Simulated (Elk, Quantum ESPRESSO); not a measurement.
A Quantum ESPRESSO input for a self-consistent single point of Rb2O2 (P1, 4 atoms in the cell) (DFT, PBEsol, plane waves, GBRV 1.5 ultrasoft (PBESOL) pseudopotentials):

```fortran
&CONTROL
   calculation = 'scf'
   prefix = 'pwscf'
   outdir = './tmp'
   pseudo_dir = './'
   tprnfor = .true.
   tstress = .true.
/
&SYSTEM
   ibrav = 0
   nat = 4
   ntyp = 2
   ecutwfc = 40
   ecutrho = 200
   occupations = 'fixed'
   nbnd = 23
/
&ELECTRONS
   conv_thr = 1.0d-10
   mixing_beta = 0.5
/
ATOMIC_SPECIES
Rb    85.4678  rb_pbesol_v1.uspp.F.UPF
O     15.9990  o_pbesol_v1.2.uspp.F.UPF
CELL_PARAMETERS {angstrom}
  -2.0934000000     2.9883900000     3.5383050000
   2.0934000000    -2.9883900000     3.5383050000
   2.0934000000     2.9883900000    -3.5383050000
ATOMIC_POSITIONS {crystal}
Rb    0.2477970000    0.2507340000    0.0009070000
Rb    0.7536300000    0.7293250000   -0.0109070000
O     0.6419330000    0.0125130000    0.6410360000
O     0.3566400000    0.0074290000    0.3689650000
K_POINTS {automatic}
5 5 5  0 0 0
```

**Question.** Write the same self-consistent calculation as an input for Elk, leaving out the forces and stress.

**Answer.** This is the input that was run; spellings and numerical settings could be chosen otherwise.

```
tasks
  0

xctype
  22

rgkmax
  7.0

stype
  0

swidth
  0.0001

avec
   -3.9559526693    5.6472386536    6.6864273954
    3.9559526693   -5.6472386536    6.6864273954
    3.9559526693    5.6472386536   -6.6864273954

sppath
  'species/'

atoms
  2   : nspecies
  'Rb.in'   : spfname
  2   : natoms; atposl, bfcmt below
  0.2477970000  0.2507340000  0.0009070000    0.0 0.0 0.0
  0.7536300000  0.7293250000  -0.0109070000    0.0 0.0 0.0
  'O.in'   : spfname
  2   : natoms; atposl, bfcmt below
  0.6419330000  0.0125130000  0.6410360000    0.0 0.0 0.0
  0.3566400000  0.0074290000  0.3689650000    0.0 0.0 0.0

ngridk
  5 5 5
```

Basis, cutoffs, solver keys and any potentials are the target program's own. This input uses DFT, PBEsol, all-electron FP-LAPW, Elk's shipped species files, default APW+lo basis.

The starting cell comes from a database of computed structures (which also holds hypothetical and non-ambient phases and stackings), without a prior relaxation at this level. For this run, on top of that: atoms moved at random.
